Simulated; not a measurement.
Subject: the energy of the reaction between neutral defects in MgO (rock salt, Fm-3m). Reaction: cell B + Sr (fcc) → cell A + Ca (fcc). The sign is products less reactants.

Cell A: a supercell of 64 sites of MgO (rock salt, Fm-3m) with Sr on a Mg site (6 O at 2.30 Å); spin state with PBE: run without spin, k-point mesh 3×3×3.
```xyz
64
Lattice="8.5071 0.0000 0.0000 0.0000 8.5071 0.0000 0.0000 0.0000 8.5071" Properties=species:S:1:pos:R:3 pbc="T T T"
Sr     0.0000     0.0000     0.0000
O      2.2962     0.0000     0.0000
Mg     0.0000     2.1663     2.1663
O      2.1220     2.1220     2.1220
Mg     2.1663     0.0000     2.1663
O      0.0000     0.0000     2.2962
Mg     2.1663     2.1663     0.0000
O      0.0000     2.2962     0.0000
Mg     0.0000     0.0000     4.2536
O      2.1555     0.0000     4.2536
Mg     0.0000     2.1663     6.3408
O      2.1220     2.1220     6.3851
Mg     2.1663     0.0000     6.3408
O      0.0000     0.0000     6.2110
Mg     2.1278     2.1278     4.2536
O      0.0000     2.1555     4.2536
Mg     0.0000     4.2536     0.0000
O      2.1555     4.2536     0.0000
Mg     0.0000     6.3408     2.1663
O      2.1220     6.3851     2.1220
Mg     2.1278     4.2536     2.1278
O      0.0000     4.2536     2.1555
Mg     2.1663     6.3408     0.0000
O      0.0000     6.2110     0.0000
Mg     0.0000     4.2536     4.2536
O      2.1327     4.2536     4.2536
Mg     0.0000     6.3408     6.3408
O      2.1220     6.3851     6.3851
Mg     2.1278     4.2536     6.3793
O      0.0000     4.2536     6.3516
Mg     2.1278     6.3793     4.2536
O      0.0000     6.3516     4.2536
Mg     4.2536     0.0000     0.0000
O      6.2110     0.0000     0.0000
Mg     4.2536     2.1278     2.1278
O      6.3851     2.1220     2.1220
Mg     6.3408     0.0000     2.1663
O      4.2536     0.0000     2.1555
Mg     6.3408     2.1663     0.0000
O      4.2536     2.1555     0.0000
Mg     4.2536     0.0000     4.2536
O      6.3516     0.0000     4.2536
Mg     4.2536     2.1278     6.3793
O      6.3851     2.1220     6.3851
Mg     6.3408     0.0000     6.3408
O      4.2536     0.0000     6.3516
Mg     6.3793     2.1278     4.2536
O      4.2536     2.1327     4.2536
Mg     4.2536     4.2536     0.0000
O      6.3516     4.2536     0.0000
Mg     4.2536     6.3793     2.1278
O      6.3851     6.3851     2.1220
Mg     6.3793     4.2536     2.1278
O      4.2536     4.2536     2.1327
Mg     6.3408     6.3408     0.0000
O      4.2536     6.3516     0.0000
Mg     4.2536     4.2536     4.2536
O      6.3744     4.2536     4.2536
Mg     4.2536     6.3793     6.3793
O      6.3851     6.3851     6.3851
Mg     6.3793     4.2536     6.3793
O      4.2536     4.2536     6.3744
Mg     6.3793     6.3793     4.2536
O      4.2536     6.3744     4.2536
```

Cell B: a supercell of 64 sites of MgO (rock salt, Fm-3m) with Ca on a Mg site (6 O at 2.23 Å); spin state with PBE: run without spin, k-point mesh 3×3×3.
```
CELL_PARAMETERS angstrom
      8.50715     0.00000     0.00000
      0.00000     8.50715     0.00000
      0.00000     0.00000     8.50715
ATOMIC_POSITIONS crystal
  Ca 0.00000 0.00000 0.00000
  O  0.26221 0.00000 0.00000
  Mg 0.00000 0.25282 0.25282
  O  0.24964 0.24964 0.24964
  Mg 0.25282 0.00000 0.25282
  O  0.00000 0.00000 0.26221
  Mg 0.25282 0.25282 0.00000
  O  0.00000 0.26221 0.00000
  Mg 0.00000 0.00000 0.50000
  O  0.25212 0.00000 0.50000
  Mg 0.00000 0.25282 0.74718
  O  0.24964 0.24964 0.75036
  Mg 0.25282 0.00000 0.74718
  O  0.00000 0.00000 0.73779
  Mg 0.25010 0.25010 0.50000
  O  0.00000 0.25212 0.50000
  Mg 0.00000 0.50000 0.00000
  O  0.25212 0.50000 0.00000
  Mg 0.00000 0.74718 0.25282
  O  0.24964 0.75036 0.24964
  Mg 0.25010 0.50000 0.25010
  O  0.00000 0.50000 0.25212
  Mg 0.25282 0.74718 0.00000
  O  0.00000 0.73779 0.00000
  Mg 0.00000 0.50000 0.50000
  O  0.25048 0.50000 0.50000
  Mg 0.00000 0.74718 0.74718
  O  0.24964 0.75036 0.75036
  Mg 0.25010 0.50000 0.74990
  O  0.00000 0.50000 0.74788
  Mg 0.25010 0.74990 0.50000
  O  0.00000 0.74788 0.50000
  Mg 0.50000 0.00000 0.00000
  O  0.73779 0.00000 0.00000
  Mg 0.50000 0.25010 0.25010
  O  0.75036 0.24964 0.24964
  Mg 0.74718 0.00000 0.25282
  O  0.50000 0.00000 0.25212
  Mg 0.74718 0.25282 0.00000
  O  0.50000 0.25212 0.00000
  Mg 0.50000 0.00000 0.50000
  O  0.74788 0.00000 0.50000
  Mg 0.50000 0.25010 0.74990
  O  0.75036 0.24964 0.75036
  Mg 0.74718 0.00000 0.74718
  O  0.50000 0.00000 0.74788
  Mg 0.74990 0.25010 0.50000
  O  0.50000 0.25048 0.50000
  Mg 0.50000 0.50000 0.00000
  O  0.74788 0.50000 0.00000
  Mg 0.50000 0.74990 0.25010
  O  0.75036 0.75036 0.24964
  Mg 0.74990 0.50000 0.25010
  O  0.50000 0.50000 0.25048
  Mg 0.74718 0.74718 0.00000
  O  0.50000 0.74788 0.00000
  Mg 0.50000 0.50000 0.50000
  O  0.74952 0.50000 0.50000
  Mg 0.50000 0.74990 0.74990
  O  0.75036 0.75036 0.75036
  Mg 0.74990 0.50000 0.74990
  O  0.50000 0.50000 0.74952
  Mg 0.74990 0.74990 0.50000
  O  0.50000 0.74952 0.50000
```

Reference: Ca (fcc, Fm-3m), 1 atom in the cell, k-point mesh 18×18×18 on the run's own vectors. Conventional cell: a = b = c = 5.526 Å, α = β = γ = 90.00°.

Reference: Sr (fcc, Fm-3m), 1 atom in the cell, k-point mesh 18×18×18 on the run's own vectors. Conventional cell: a = b = c = 6.039 Å, α = β = γ = 90.00°.

All numbers come from an electronic-structure code, plane waves with PAW, the program's default PAW set, cutoff 420 eV. The structures are at rest with PBE, within the held lattices; other levels are single points on them. HSE06 runs on coarser k-point meshes, mended by the PBE difference between the two meshes. Some cells are metallic or hold partly filled levels, where a hybrid on a coarse mesh is less sure. Neutral cells; Fermi-Dirac smearing of at most 0.10 eV in the solids, energies taken to zero width. The lattices are those relaxed with PBE, so at other levels the solids can be strained, which adds to the spread. Larger cells are relaxed from a start prepared with the learned potential CHGNet, on a coarser mesh till forces fall under 0.03 eV/Å, which some starts already meet. A dispersion term (D3(BJ), or D4 for r2SCAN) was computed beside these levels and is taken off wherever the name lacks it. Static lattices, no vibrational contributions. Cells are local rest points, mostly with their start's symmetry. No correction for cell size. Cell A has symmetry Pm-3m and got no random move, so less symmetric positions, which may lie lower, weren't tried. Cell B has symmetry Pm-3m and got no random move, so less symmetric positions, which may lie lower, weren't tried.

Problem. What value does PBE give?

Solution. 2.08 eV, for cell B + Sr (fcc) → cell A + Ca (fcc).

Problem. How does the value move with the functional?

Solution. 
```json
[
 {"Method": "HSE06", "value (eV)": "1.97", "less PBE": "-0.11"}
]
```

The levels span 0.11 eV, from HSE06 (1.97) to PBE (2.08).
